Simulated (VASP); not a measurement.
BaO: band gap against strain

BaO (rock salt, Fm-3m, 21.179 Å³/atom and stress up to 0.07 GPa in the relaxed cell, cube axes along x, y and z) under an equal strain ε along all three axes. PBEsol in VASP (plane waves, PAW), 600 eV, 10×10×10 Γ-centred mesh, Gaussian smearing 0.05 eV; ions are relaxed, or left where forces stay under 0.02 eV/Å, within the symmetry of each cell. Gaps are the smallest on the run's k-mesh, which can miss an edge that lies off it, without spin-orbit coupling; in all rows the valence edge lies at about 1.1 Å⁻¹ from Γ and the conduction edge at about 1.1 Å⁻¹ from Γ.

Here s stands for strain and Eg for gap.

```csv
strain (%),gap (eV)
-3.00,?
-1.50,1.68
-1.00,1.74
-0.50,1.80
0.00,1.86
0.50,1.91
1.00,1.96
1.50,2.01
```

Question: Using a straight line, estimate the missing Eg at s = -3.00 from the other rows, showing the fit.

Answer: Means: s 0, Eg 1.851. About the means, the sum of products is 0.77000 and the sum of squares of s is 7.0000; the slope is their ratio. Least squares gives Eg = 1.851 + 0.1100·s. Residuals (row less fit): -0.006, -0.001, 0.004, 0.009, 0.004, -0.001, -0.006; standard error 0.006 (degrees of freedom: 5). Over these rows the gap moves by 11.0 ± 0.2 eV per unit strain, or 3.7 eV per unit of ln V. At the withheld row, Eg = 1.851 + 0.1100 × (-3.0) = 1.521 eV. The calculation gives 1.47 eV, 0.051 eV below the prediction (9.4 % of the range of Eg in the table). The row lies outside the fitted rows, so this is an extrapolation. From the scatter of the fitted rows alone, a prediction at this place has a standard error of 0.010 eV, so the miss is 5.1 times that.

A polynomial of degree 2 through the 12 other runs of the series gives 1.48 there, so most of the miss is curvature that the fit leaves out. Other structures, which can take over under pressure, weren't tried. Rows are the converged runs of the series near zero and its far end, less any whose ions stayed unrelaxed beside relaxed ones; series whose fitted rows scatter by over a few per cent of the range, as at a crossing or softening among them, aren't shown in this form. Most that stay on the fit to the last digits aren't either.
